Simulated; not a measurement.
Base system: AlP in the zinc blende structure (space group F-43m, No. 216; a = 5.5078 Å). Axes: x, y, z lie along the cube axes.

All numbers come from PBE/PAW, no spin-orbit coupling.

A first run, uniaxial strain ε_yy = −2.10 %, gives secant values C11 ≈ 130 GPa and C12 ≈ 66 GPa from its stress. A second run applies isotropic strain +1.41 %.

Q: What does linear elasticity predict for the bulk modulus −ΔP/(ΔV/V₀) in the second run, and what does the run give?

A: Linear elasticity: (C11 + 2 C12)/3 = 87 GPa. The run gives 74 GPa; any difference comes from nonlinear terms at these strains and numerical noise.

Stability against distortions was not tested.
